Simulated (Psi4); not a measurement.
Psi4 1.11, CCSD(T)/cc-pvdz, cc_type df, scf_type df, freeze_core True: Se(Cl)(Me) (C[Se]Cl), 6 atoms. The geometry is a generated start, not checked to be a minimum at this level.

```json
{
 "task": "energy",
 "basis": "cc-pvdz",
 "memory": "7 GB",
 "scf_type": "df",
 "freeze_core": "true",
 "guess": "auto, which took SAD (default)",
 "diis_max_vecs": "10 (default)",
 "scf_initial_accelerator": "adiis (default)",
 "e_convergence": "1e-08 (default)",
 "d_convergence": "1e-08 (default)",
 "basis functions (reference run)": "74"
}
```

```xyz
6

Se    -0.5492    -0.6771     1.1808
Cl    -1.7325    -1.7371    -0.2498
C      0.4359     0.4513    -0.0727
H      1.1364     1.0376     0.5135
H     -0.2591     1.1062    -0.5949
H      0.9685    -0.1810    -0.7770
```
Charge 0, spin multiplicity 1.

Yardstick: the run with method = ccsd(t), cc_type = df, which is not proven converged either. Each setting ran once; only counts and results are compared.

Settings tried, all else as in the reference:
- method = dlpno-ccsd(t0), pno_convergence = normal
- method = dlpno-ccsd(t), pno_convergence = normal
- method = dlpno-ccsd(t0), pno_convergence = loose
- method = dlpno-ccsd(t0), pno_convergence = tight
- method = dlpno-ccsd(t), pno_convergence = loose
- method = dlpno-ccsd(t), pno_convergence = tight

**Question.** Which settings reproduce the reference to 10 meV/atom in energy?

**Answer.** Within it: method = dlpno-ccsd(t), pno_convergence = tight; method = dlpno-ccsd(t), pno_convergence = normal; method = dlpno-ccsd(t0), pno_convergence = tight; method = dlpno-ccsd(t0), pno_convergence = normal. Outside: method = dlpno-ccsd(t), pno_convergence = loose; method = dlpno-ccsd(t0), pno_convergence = loose.

```tsv
setting	energy against the reference
method = dlpno-ccsd(t), pno_convergence = tight	+0.80 meV/atom
method = dlpno-ccsd(t), pno_convergence = normal	+2.3 meV/atom
method = dlpno-ccsd(t0), pno_convergence = tight	+3.4 meV/atom
method = dlpno-ccsd(t0), pno_convergence = normal	+4.7 meV/atom
method = dlpno-ccsd(t), pno_convergence = loose	+17 meV/atom
method = dlpno-ccsd(t0), pno_convergence = loose	+18 meV/atom
```

Total energies are compared; such shifts often cancel in part in energy differences. (T0) leaves out the off-diagonal Fock couplings of the triples. The tolerance is a choice made for this comparison.
